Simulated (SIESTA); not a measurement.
SIESTA run on GaN (P6_3mc, 4 atoms in the cell): self-consistent single point.

Method of the run: GGA PBEsol, numerical atomic orbitals TZP, PseudoDojo PBEsol standard norm-conserving potentials (rewritten from UPF to PSML) (SIESTA).

```yaml
crystal:
  lattice:
    - [3.19720, 0.00000, 0.00000]
    - [-1.59860, 2.76886, 0.00000]
    - [0.00000, 0.00000, 5.20700]
  atoms:
    - { symbol: Ga, position: [0.66667, 0.33333, 0.59120] }
    - { symbol: Ga, position: [0.33333, 0.66667, 0.09120] }
    - { symbol: N, position: [0.66667, 0.33333, 0.96880] }
    - { symbol: N, position: [0.33333, 0.66667, 0.46880] }
```

Reference input (self-consistent single point, DFT, GGA PBE, numerical atomic orbitals TZP, PseudoDojo PBE standard norm-conserving potentials (rewritten from UPF to PSML)): XC.functional = GGA; XC.authors = PBE; potentials = PseudoDojo PBE standard; PAO.BasisSize = TZP; PAO.EnergyShift = 0.005 Ry; MeshCutoff = 350 Ry; kgrid.MonkhorstPack = 6 6 4; OccupationFunction = FD; ElectronicTemperature = 0.05 eV; MaxSCFIterations = 150; SCF.Mixer.Method = Broyden; SCF.Mixer.Weight = 0.25. This run's input differs from it in these lines:

```diff
@@ -1,2 +1,2 @@
-# files in the folder: Ga.psml N.psml (PseudoDojo PBE standard)
+# files in the folder: Ga.psml N.psml (PseudoDojo PBEsol standard)
 SystemName  GaN
@@ -25,3 +25,3 @@
 XC.functional                GGA
-XC.authors                   PBE
+XC.authors                   PBEsol
 PAO.BasisSize                TZP
```

Output, abridged:

```
        iscf     Eharris(eV)        E_KS(eV)     FreeEng(eV)     dDmax    Ef(eV) dHmax(eV)
   scf:    1    -4694.271934    -4713.310289    -4713.310289  1.017119 -6.634607  8.311081
   scf:    2    -4721.469921    -4718.275143    -4718.275143  0.176089 -5.848001  2.337470
   scf:    3    -4718.934008    -4718.753797    -4718.753797  0.067344 -5.421966  0.675358
   scf:    4    -4718.775702    -4718.766135    -4718.766135  0.046580 -5.466961  0.044406
   scf:    5    -4718.766226    -4718.766224    -4718.766224  0.003084 -5.467048  0.011250
   scf:    6    -4718.766295    -4718.766266    -4718.766266  0.002865 -5.471084  0.001848
   scf:    7    -4718.766268    -4718.766267    -4718.766267  0.000490 -5.469970  0.000204
   scf:    8    -4718.766267    -4718.766267    -4718.766267  0.000042 -5.469889  0.000045
   scf:    9    -4718.766267    -4718.766267    -4718.766267  0.000005 -5.469885  0.000035
SCF Convergence by DM+H criterion
max |DM_out - DM_in|         :     0.0000051645
max |H_out - H_in|      (eV) :     0.0000345773
SCF cycle converged after 9 iterations

Using DM_out to compute the final energy and forces

siesta: E_KS(eV) =            -4718.7663

siesta: E_KS - E_eggbox =     -4718.7663

siesta: Atomic forces (eV/Ang):
     1   -0.001012    0.000586    0.074032
     2    0.001012   -0.000586    0.074032
     3   -0.000934    0.000541   -0.070235
     4    0.000934   -0.000541   -0.070235
   Tot    0.000000   -0.000000    0.007595
   Max    0.074032
   Res    0.041666    sqrt( Sum f_i^2 / 3N )
   Max    0.074032    constrained

Stress tensor Voigt[x,y,z,yz,xz,xy] (kbar):       -5.80       -5.14        6.06       -0.00        0.00        0.58
(Free)E + p*V (eV/cell)    -4718.7195
   [... lines left out ...]
siesta: FreeEng =     -4718.766267
   [... lines left out ...]
siesta:    -0.003621    0.000360    0.000000
siesta:     0.000360   -0.003205   -0.000000
siesta:     0.000000   -0.000000    0.003782

siesta: Cell volume =         46.095417 Ang**3

siesta: Pressure (static):
siesta:                Solid            Molecule  Units
siesta:           0.00001105          0.00003372  Ry/Bohr**3
siesta:           0.00101463          0.00309584  eV/Ang**3
siesta:           1.62562053          4.96008167  kBar
```

The run converged in 9 iterations. Against the reference run the pressure goes from 6.05 to 0.16 GPa, the largest force hardly changes (0.077 to 0.074 eV/Å) and the gap on the mesh goes from 1.873 to 1.827 eV.

The starting cell comes from a database of published, mostly measured structures (it also holds non-ambient and calculated ones), without a prior relaxation at this level. Values carry the incompleteness of an atom-centred basis.

Cost on one core of a shared machine: roughly 90 s.
